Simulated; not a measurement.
A structure of (Si)1/(Ge)3 zinc blende (001) superlattice on Si off equilibrium:

```xyz
8
Lattice="3.8690 0.0000 0.0000 0.0000 3.8690 0.0000 0.0000 0.0000 11.6738" Properties=species:S:1:pos:R:3 pbc="T T T"
Si     0.0000     0.0000     0.0000
Si     1.9345     0.0000     1.3668
Ge     1.9345     1.9345     2.7953
Ge     0.0000     1.9345     4.2853
Ge     0.0000     0.0000     5.7753
Ge     1.9345     0.0000     7.2653
Ge     1.9345     1.9345     8.7554
Ge     0.0000     1.9345    10.2454
```

All values below come from PBE (plane waves to 420 eV, PAW). No spin–orbit coupling. Its k-point mesh 8×8×3, Fermi–Dirac width 0.01 eV.

Task: What forces act on the atoms (eV/Å, in the order given), and what is the pressure?

Result: 
```
atom     Fx     Fy      Fz
----  -----  -----  ------
Si1   0.000  0.000   0.049
Si2   0.000  0.000  -0.049
Ge3   0.000  0.000  -0.052
Ge4   0.000  0.000   0.037
Ge5   0.000  0.000  -0.004
Ge6   0.000  0.000   0.004
Ge7   0.000  0.000  -0.037
Ge8   0.000  0.000   0.052
```

Pressure: 3.46 GPa.
